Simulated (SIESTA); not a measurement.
A relaxation of cell and atoms of ZrCrF6 (Fm-3m, 8 atoms in the cell) with SIESTA.

Level of theory: GGA PBEsol, numerical atomic orbitals TZP, PseudoDojo PBEsol standard norm-conserving potentials (rewritten from UPF to PSML) run with SIESTA 5.4.2.

```xyz
8
Lattice="0.0000 4.1127 4.1127 4.1127 0.0000 4.1127 4.1127 4.1127 0.0000" Properties=species:S:1:pos:R:3 pbc="T T T"
Zr     4.1127     4.1127     4.1127
Cr     0.0000     0.0000     0.0000
F      4.1127     6.1332     4.1127
F      4.1127     2.0921     4.1127
F      2.0921     4.1127     4.1127
F      6.1332     4.1127     4.1127
F      4.1127     4.1127     6.1332
F      4.1127     4.1127     2.0921
```
Moments meant for the start (each program seeds them in its own way; μB, in the order of the atoms Zr Cr F F F F F F): 0.0 3.0 0.0 0.0 0.0 0.0 0.0 0.0.

Reference input (self-consistent single point, DFT, GGA PBEsol, numerical atomic orbitals TZP, PseudoDojo PBEsol standard norm-conserving potentials (rewritten from UPF to PSML)): XC.functional = GGA; XC.authors = PBEsol; potentials = PseudoDojo PBEsol standard; PAO.BasisSize = TZP; PAO.EnergyShift = 0.01 Ry; MeshCutoff = 300 Ry; kgrid.MonkhorstPack = 5 5 5; OccupationFunction = FD; ElectronicTemperature = 0.1 eV; Spin = polarized; DM.InitSpin = [1 +0.00, 2 +3.00, 3 +0.00, 4 +0.00, 5 +0.00, 6 +0.00, 7 +0.00, 8 +0.00]; MaxSCFIterations = 150. This run's input differs from it in these lines:

```diff
@@ -59,2 +59,7 @@
 Diag.ParallelOverK           true
+MD.TypeOfRun                 FIRE
+MD.Steps                     40
+MD.MaxForceTol               0.02 eV/Ang
+MD.VariableCell              true
+MD.MaxStressTol              0.05 GPa
 WriteForces                  true
```

Output, abridged:

```
        iscf     Eharris(eV)        E_KS(eV)     FreeEng(eV)     dDmax    Ef(eV) dHmax(eV)
   scf:    1    -7440.830904    -7683.141949    -7683.508838  0.747698 -0.457117 68.883866
     spin moment: {S} , |S| = {        0.0        0.0    0.39587 }     0.39587
   scf:    2    -7802.572106    -7807.751493    -7807.878553  0.470198 -2.931502 11.933186
     spin moment: {S} , |S| = {        0.0        0.0    3.99182 }     3.99182
   scf:    3    -7810.680369    -7809.269982    -7809.392286  0.017343 -2.917131  9.720799
     spin moment: {S} , |S| = {        0.0        0.0    3.99800 }     3.99800
   [... lines left out ...]
     spin moment: {S} , |S| = {        0.0        0.0    4.00000 }     4.00000
   scf:   13    -7812.034032    -7812.034024    -7812.140946  0.000066 -3.777221  0.001576
     spin moment: {S} , |S| = {        0.0        0.0    4.00000 }     4.00000
   scf:   14    -7812.034019    -7812.034021    -7812.140946  0.000013 -3.777436  0.000076
     spin moment: {S} , |S| = {        0.0        0.0    4.00000 }     4.00000
   scf:   15    -7812.034021    -7812.034021    -7812.140946  0.000001 -3.777440  0.000082
     spin moment: {S} , |S| = {        0.0        0.0    4.00000 }     4.00000
SCF Convergence by DM+H criterion
max |DM_out - DM_in|         :     0.0000012171
max |H_out - H_in|      (eV) :     0.0000824065
SCF cycle converged after 15 iterations

Using DM_out to compute the final energy and forces

siesta: E_KS(eV) =            -7812.0340

siesta: E_KS - E_eggbox =     -7812.0340

siesta: Atomic forces (eV/Ang):
     1   -0.000001   -0.000001   -0.000000
     2    0.000000    0.000000    0.000000
     3   -0.000124    0.028307   -0.000124
     4    0.000125   -0.028306    0.000125
     5   -0.028306    0.000125    0.000125
     6    0.028307   -0.000124   -0.000124
     7   -0.000124   -0.000124    0.028306
     8    0.000125    0.000125   -0.028305
   Tot    0.000002    0.000002    0.000002
   Max    0.028307
   Res    0.014153    sqrt( Sum f_i^2 / 3N )
   Max    0.028307    constrained

   [... lines left out ...]
siesta: Pressure (static):        -53.13118462  kBar
siesta: Pressure (total):        -53.13118462  kBar
No target stress found, assuming hydrostatic MD.TargetPressure.
Target stress (kBar)
outcell: Cell volume (Ang**3)        :    130.1430
        iscf     Eharris(eV)        E_KS(eV)     FreeEng(eV)     dDmax    Ef(eV) dHmax(eV)
siesta: Pressure (static):         -0.46192800  kBar
siesta: Pressure (total):         -0.46192800  kBar
outcell: Cell volume (Ang**3)        :    130.1430
siesta: FreeEng =     -7812.308873
   [... lines left out ...]
     1     0.904340   11.095660    0.106365  Zr
     2     0.356252   13.643748    3.862860  Cr
     3    -0.210099    7.210099    0.005075  F
     4    -0.210099    7.210099    0.005075  F
     5    -0.210099    7.210099    0.005075  F
     6    -0.210099    7.210099    0.005075  F
     7    -0.210099    7.210099    0.005075  F
     8    -0.210099    7.210099    0.005075  F
 Total    -0.000000                3.999673
```

The run converged. 

Summary of the result:
```
Quantity                                                                                                                           Value
----------------------------------------------------------  ----------------------------------------------------------------------------
Free energy E − TS                                                                                                         -7812.3089 eV
Fermi level (on the code's own zero)                                                                                            -3.12 eV
Pressure                                                                                                                       -0.05 GPa
Largest force (vector length)                                                                                                 0.014 eV/Å
Size of the cell's spin moment                                                                                                   4.00 μB
Site moments (μB, in the program's spheres or projections)              Zr 0.11, Cr 3.86, F 0.01, F 0.01, F 0.01, F 0.01, F 0.01, F 0.01
Final cell                                                  a = 5.6856 Å, b = 5.6856 Å, c = 5.6856 Å, α = 60.06°, β = 60.06°, γ = 60.06°
Final volume per atom                                                                                                           16.27 Å³
Relaxation steps                                                                                                                      33
```

The starting cell comes from a database of computed structures (which also holds hypothetical and non-ambient phases and stackings), without a prior relaxation at this level. Its lattice was rescaled by a random factor within 2.5 % of one. With one magnetic atom in the cell only a parallel order is possible. High-spin Cr(II) is a Jahn–Teller ion, but the relaxation starts from an undistorted octahedron, where symmetry leaves no force towards such a distortion. The result is therefore the symmetry-held cubic structure, and a distorted one in a larger or less symmetric cell may lie lower. The slight departure of the final angles from those of the cubic primitive cell is a numerical artefact, not a real distortion. Values carry the incompleteness of an atom-centred basis.

Cost on one core of a shared machine: roughly 10 min.
